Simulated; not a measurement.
The reference is AgI (space group P6_3mc, No. 186; a = 4.435 Å, c = 14.611 Å; a layered polymorph, not the ordinary wurtzite phase of the same space group; stacked along the Cartesian z axis).

Perturbation: the layers are restacked (one layer a cell, next layer shifted by a/√3 one way, start R-3m; a/√3 is a third of the long diagonal of a hexagonal layer's cell, and shifts in brackets are in units of the in-plane vectors) and relaxed.

Levels (PAW): PBE-D3(BJ) (420 eV, no spin-orbit coupling); PBE+SOC (420 eV, noncollinear with spin-orbit coupling).

The geometry is relaxed with PBE-D3(BJ).

- PBE-D3(BJ) band gap = 1.43 eV
- PBE-D3(BJ) width of the top valence band = 0.69 eV

Task: What does PBE+SOC give at this geometry for the valence-band top at Γ, band gap and width of the top valence band?

Result: The valence-band top at Γ (three highest Kramers pairs, from the VBM) amounts to 0.00, -0.15, -0.64 eV; the band gap shrinks by 0.266 eV, from 1.43 eV to 1.17 eV; the width of the top valence band grows by 0.25 eV, from 0.69 eV to 0.94 eV.

Single points use the geometry relaxed with PBE-D3(BJ). Differences between runs with and without spin-orbit coupling are approximate. Spin-orbit coupling, missing from the scalar runs, can matter with I. No phonon test of stability was made.
